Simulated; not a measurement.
The parent structure is PtS (space group P4_2/mmc, No. 131; a = 3.475 Å, c = 6.067 Å). Axes: x, y, z lie along a, b, c of the conventional cell.

The values are results of an electronic-structure code, PBEsol, PAW, cutoff 420 eV, no spin-orbit coupling, not measurements.

Strains are applied to the cell and any free atomic positions relax.

One change was made to it. Results:

```csv
quantity,base,after
electron mass,"0.82 mₑ along c, 1.4 mₑ across (at M)","0.72 mₑ along z, 1.4 mₑ across (at M)"
"pressure (mean of the normal stresses, compression positive)",-0.01 GPa,-3.43 GPa
band gap,0.52 eV,0.36 eV
shortest interatomic distance,2.306 Å,2.325 Å
```

### Question
Which change produced these results?
(A) uniaxial strain ε_zz = +2.40 %
(B) uniaxial strain ε_zz = +0.60 %
(C) uniaxial strain ε_zz = +3.00 %
(D) uniaxial strain ε_zz = +1.80 %

### Answer
D, uniaxial strain ε_zz = +1.80 %. For comparison, the band gap in the other runs: uniaxial strain ε_zz = +3.00 % gives 0.26 eV; uniaxial strain ε_zz = +0.60 % gives 0.47 eV; uniaxial strain ε_zz = +2.40 % gives 0.31 eV.

Spin-orbit coupling, missing from the scalar runs, can matter with Pt. Masses are band curvatures over ±0.01 Å⁻¹ around the edge. Whether these cells are dynamically stable was not tested. The zero or small gap of PtS under uniaxial strain ε_zz = +3.00 % can change with the level of theory.
